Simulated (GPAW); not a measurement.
# Input and output of a self-consistent single point for TeMoWSe₂S (P3m1, 12 atoms in the cell) (GPAW)

Method: LDA (Perdew-Wang 92), GPAW PAW datasets LDA (gpaw-data 1.0.1) (plane waves; GPAW).

Input as run:

```python
from ase import Atoms
from ase.units import GPa
from gpaw import GPAW, PW, FermiDirac

atoms = Atoms(['Te', 'Te', 'Mo', 'Mo', 'W', 'W', 'Se', 'Se', 'Se', 'Se', 'S', 'S'],
              cell=[[3.340740, 0.000000, 0.000000],
                    [-1.670370, 2.893166, 0.000000],
                    [0.000000, 0.000000, 38.086710]],
              positions=[[-0.000002, 1.928778, 26.941015],
                         [-0.000002, 1.928778, 23.147579],
                         [-0.000002, 1.928778, 3.576723],
                         [1.670372, 0.964388, 25.045059],
                         [-0.000002, 1.928778, 17.887423],
                         [1.670372, 0.964388, 10.733216],
                         [1.670372, 0.964388, 1.910049],
                         [1.670372, 0.964388, 16.212370],
                         [1.670372, 0.964388, 5.243778],
                         [1.670372, 0.964388, 19.561715],
                         [-0.000002, 1.928778, 12.255922],
                         [-0.000002, 1.928778, 9.208986]],
              pbc=True)

calc = GPAW(mode=PW(600),
            xc='LDA',
            kpts=(7, 7, 1),
            occupations=FermiDirac(0.05),
            nbands=-4,
            convergence={'density': 1e-05, 'bands': -2},
            symmetry={'symmorphic': False, 'tolerance': 0.0005},
            maxiter=150)

atoms.calc = calc

energy = atoms.get_potential_energy()
print('Energy (eV):', round(energy, 6))
forces = atoms.get_forces()
print('Forces (eV/Ang):')
print(forces.round(5))
stress = atoms.get_stress()
print('Stress (GPa, Voigt):', (stress / GPa).round(4))
```

Output (repeated stretches shortened):

```
Input parameters:
  convergence: {bands: -2,
                density: 1e-05}
  kpts: [7 7 1]
  maxiter: 150
  mode: {ecut: 600.0,
         name: pw}
  nbands: -4
  occupations: {fixmagmom: False,
                name: fermi-dirac,
                width: 0.05}
  symmetry: {symmorphic: False,
             tolerance: 0.0005}

species:
  Te:
    name: Tellurium
    Z: 52.0
    valence: 6
    core: 46
    charge: 0.0
    file: Te.LDA.gz

    # Using partial waves for Te as LCAO basis

  Mo:
    name: Molybdenum
    Z: 42.0
    valence: 14
    core: 28
    charge: 0.0
    file: Mo.LDA.gz

    # Using partial waves for Mo as LCAO basis

  W:
    name: Tungsten
    Z: 74.0
    valence: 14
    core: 60
    charge: 0.0
    file: W.LDA.gz

    # Using partial waves for W as LCAO basis

  Se:
    name: Selenium
    Z: 34.0
    valence: 6
    core: 28
    charge: 0.0
    file: Se.LDA.gz

    # Using partial waves for Se as LCAO basis

  S:
    name: Sulfur
    Z: 16.0
    valence: 6
    core: 10
    charge: 0.0
    file: S.LDA.gz

    # Using partial waves for S as LCAO basis

Reference energy: -1752064.693238  # eV

Spin-paired calculation

Convergence criteria:
 Maximum [total energy] change in last 3 cyles: 0.0005 eV / valence electron
 Maximum integral of absolute [dens]ity change: 1e-05 electrons / valence electron
 Maximum integral of absolute [eigenst]ate change: 4e-08 eV^2 / valence electron
 Maximum number of scf [iter]ations: 150

Symmetries present (total): 6
Symmetries with fractional translations: 0
49 k-points: 7 x 7 x 1 Monkhorst-Pack grid
8 k-points in the irreducible part of the Brillouin zone
       k-points in crystal coordinates                weights
   0:     0.00000000    0.00000000    0.00000000          1/49
   1:     0.14285714    0.00000000    0.00000000          6/49
   2:     0.28571429   -0.14285714    0.00000000          6/49
   3:     0.28571429    0.00000000    0.00000000          6/49
   4:     0.42857143   -0.14285714    0.00000000         12/49
   5:     0.42857143    0.00000000    0.00000000          6/49
   6:     0.42857143    0.28571429    0.00000000          6/49
   7:     0.42857143    0.42857143    0.00000000          6/49

Wave functions: Plane wave expansion
  Cutoff energy: 600.000 eV
  Number of coefficients (min, max): 12259, 12381
  Pulay-stress correction: 0.000000 eV/Ang^3 (de/decut=0.000000)

Occupation numbers: Fermi-Dirac:
  width: 0.0500  # eV

Eigensolver

Densities:
  Coarse grid: 20*20*216 grid
  Fine grid: 40*40*432 grid
  Total Charge: 0.000000

Density mixing:
  Method: separate
  Backend: pulay
  Linear mixing parameter: 0.05
  old densities: 5
  Damping of long wavelength oscillations: 50

Hamiltonian:
  XC and Coulomb potentials evaluated on a 40*40*432 grid
  External potential:
    NoExternalPotential

Number of atoms: 12
Number of atomic orbitals: 84
Number of bands in calculation: 56
Number of valence electrons: 104
Bands to converge: 54

Density initialized from atomic densities
  56 bands from LCAO basis set

Atomic positions and initial magnetic moments

Positions:
   0 Te    -0.000002    1.928778   26.941015    ( 0.0000,  0.0000,  0.0000)
   1 Te    -0.000002    1.928778   23.147579    ( 0.0000,  0.0000,  0.0000)
   2 Mo    -0.000002    1.928778    3.576723    ( 0.0000,  0.0000,  0.0000)
   3 Mo     1.670372    0.964388   25.045059    ( 0.0000,  0.0000,  0.0000)
   4 W     -0.000002    1.928778   17.887423    ( 0.0000,  0.0000,  0.0000)
   5 W      1.670372    0.964388   10.733216    ( 0.0000,  0.0000,  0.0000)
   6 Se     1.670372    0.964388    1.910049    ( 0.0000,  0.0000,  0.0000)
   7 Se     1.670372    0.964388   16.212370    ( 0.0000,  0.0000,  0.0000)
   8 Se     1.670372    0.964388    5.243778    ( 0.0000,  0.0000,  0.0000)
   9 Se     1.670372    0.964388   19.561715    ( 0.0000,  0.0000,  0.0000)
  10 S     -0.000002    1.928778   12.255922    ( 0.0000,  0.0000,  0.0000)
  11 S     -0.000002    1.928778    9.208986    ( 0.0000,  0.0000,  0.0000)

Unit cell:
           periodic     x           y           z      points  spacing
  1. axis:    yes    3.340740    0.000000    0.000000    20     0.1447
  2. axis:    yes   -1.670370    2.893166    0.000000    20     0.1447
  3. axis:    yes    0.000000    0.000000   38.086710   216     0.1763

  Lengths:   3.340740   3.340740  38.086710
  Angles:   90.000000  90.000000 119.999997

Effective grid spacing dv^(1/3) = 0.1621

     iter     time        total  log10-change:
                         energy   eigst   dens
iter:   1 --:--:--   -93.575831   +0.30
iter:   2 --:--:--   -93.099835   -0.69  -1.20
iter:   3 --:--:--   -91.811620   -0.73  -1.23
iter:   4 --:--:--   -91.439390   -0.89  -1.34
iter:   5 --:--:--   -92.100199   -1.33  -1.47
iter:   6 --:--:--   -91.204695   -1.79  -1.45
iter:   7 --:--:--   -91.198192   -1.89  -1.68
iter:   8 --:--:--   -91.219480c  -1.10  -1.82
iter:   9 --:--:--   -91.144447   -1.52  -1.97
iter:  10 --:--:--   -91.128936   -2.01  -2.11
iter:  11 --:--:--   -91.138731c  -1.59  -2.19
iter:  12 --:--:--   -91.102134c  -2.34  -2.40
iter:  13 --:--:--   -91.099853c  -2.17  -2.69
iter:  14 --:--:--   -91.099543c  -1.84  -2.69
iter:  15 --:--:--   -91.098126c  -2.20  -2.87
iter:  16 --:--:--   -91.098462c  -2.04  -2.90
   [... 21 lines left out ...]
iter:  38 --:--:--   -91.097394c  -2.78  -4.59
iter:  39 --:--:--   -91.097387c  -2.87  -4.66
iter:  40 --:--:--   -91.097387c  -2.87  -4.69
iter:  41 --:--:--   -91.097385c  -2.94  -4.73
iter:  42 --:--:--   -91.097380c  -2.92  -4.88
iter:  43 --:--:--   -91.097382c  -2.94  -5.01c
iter:  44 --:--:--   -91.097391c  -3.11  -5.05c
iter:  45 --:--:--   -91.097390c  -3.19  -5.11c
iter:  46 --:--:--   -91.097390c  -3.06  -5.25c
iter:  47 --:--:--   -91.097391c  -3.23  -5.30c
iter:  48 --:--:--   -91.097391c  -3.44  -5.37c
   [... 44 lines left out ...]
iter:  93 --:--:--   -91.097390c  -7.08  -9.79c
iter:  94 --:--:--   -91.097390c  -7.16  -9.88c
iter:  95 --:--:--   -91.097390c  -7.17  -9.90c
iter:  96 --:--:--   -91.097390c  -7.10  -9.91c
iter:  97 --:--:--   -91.097390c  -7.23  -9.94c
iter:  98 --:--:--   -91.097390c  -7.57c -9.99c

Converged after 98 iterations.

Dipole moment: (-1.138339, 0.657220, -1.020564) |e|*Ang

Energy contributions relative to reference atoms: (reference = -1752064.693238)

Kinetic:        +19.444896
Potential:      -35.173109
External:        +0.000000
XC:             -75.085838
Entropy (-ST):   -0.001858
Local:           -0.282410
SIC:             +0.000000
--------------------------
Free energy:    -91.098319
Extrapolated:   -91.097390

Showing only first 2 kpts
 Kpt  Band  Eigenvalues  Occupancy
  0    50      3.51247    2.00000
  0    51      3.65045    2.00000
  0    52      5.55376    0.00000
  0    53      5.55382    0.00000

  1    50      3.22200    2.00000
  1    51      3.42763    2.00000
  1    52      5.40844    0.00000
  1    53      5.45094    0.00000

Fermi level: 4.36108

Gap: 0.422 eV
Transition (v -> c):
  (s=0, k=5, n=51, [0.43, 0.00, 0.00]) -> (s=0, k=6, n=52, [0.43, 0.29, 0.00])
Direct/indirect transitions are different
Direct gap: 0.750 eV
Transition at: (s=0, k=6, n=51, [0.43, 0.29, 0.00])
Energy (eV): -91.09739

Forces in eV/Ang:
  0 Te   -0.00000    0.00000   -0.78797
  1 Te    0.00000    0.00000    0.68258
  2 Mo   -0.00000    0.00000    0.00354
  3 Mo    0.00000    0.00000    0.00572
  4 W    -0.00000    0.00000   -0.03447
  5 W    -0.00000    0.00000   -0.01924
  6 Se    0.00000    0.00000    0.75624
  7 Se    0.00000    0.00000    0.72786
  8 Se   -0.00000    0.00000   -0.69051
  9 Se    0.00000    0.00000   -0.66298
 10 S    -0.00000    0.00000   -0.64428
 11 S    -0.00000    0.00000    0.66354

Stress tensor:
     0.032449     0.000000     0.000000
     0.000000     0.032449     0.000000
     0.000000     0.000000     0.030699
Stress (GPa, Voigt): [5.1989 5.1989 4.9185 0.     0.     0.    ]
```

The run converged in 98 iterations. GPAW prints stress with tension positive.

The starting cell comes from a database of computed structures (which also holds hypothetical and non-ambient phases and stackings), without a prior relaxation at this level. Spin-orbit coupling is off. The cell holds a stack of four layers (MoSe₂, WS₂, WSe₂ and MoTe₂) with a wide vacuum gap above it, so the pressure of about -5 GPa is averaged over the vacuum too and doesn't measure a distance from a bulk equilibrium volume. It and the forces of up to 0.79 eV/Å show that the layers are strained and unrelaxed at this level. The printed gaps are those of the 7 x 7 x 1 mesh, which misses the K point, where such layers often have band edges.

Cost on one core of a shared machine: roughly 20 min.
